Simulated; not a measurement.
PbI2 (P3m1, No. 156), treated with HSE06 (plane waves, PAW).

Run with plane-wave cutoff 500 eV, 6×6×1 k mesh (along the axes of the cell as run), gaussian smearing 0.02 eV, scalar-relativistic PAW data made under PBE.

Cell (relaxed with PBEsol):

```cif
data_I6Pb3
_chemical_formula_sum 'Pb3 I6'
_space_group_name_H-M_alt 'P 1'
_space_group_IT_number 1
_cell_length_a 4.54053
_cell_length_b 4.54053
_cell_length_c 21.27329
_cell_angle_alpha 90.000
_cell_angle_beta 90.000
_cell_angle_gamma 120.000
loop_
_space_group_symop_operation_xyz
  'x, y, z'
loop_
_atom_site_label
_atom_site_type_symbol
_atom_site_fract_x
_atom_site_fract_y
_atom_site_fract_z
_atom_site_occupancy
Pb1 Pb 0.00000 0.00000 0.66666 1
Pb2 Pb 0.33333 0.66667 0.33300 1
Pb3 Pb 0.33333 0.66667 0.00034 1
I1 I 0.66667 0.33333 0.42052 1
I2 I 0.66667 0.33333 0.08790 1
I3 I 0.33333 0.66667 0.57910 1
I4 I 0.00000 0.00000 0.91281 1
I5 I 0.00000 0.00000 0.24543 1
I6 I 0.66667 0.33333 0.75421 1
```

Task: What does this level give for the band gap?

Result: 
* **band gap**: 3.15 eV (on the SCF k mesh)

Note: the cell comes from a level without a dispersion term, which matters for the spacing of layers, chains or molecules; cell and atoms aren't relaxed at this level (largest force component 0.06 eV/Å, pressure 1.2 GPa).

Spin–orbit coupling is not included; with these elements it can move the gap by several tenths of an eV or more.
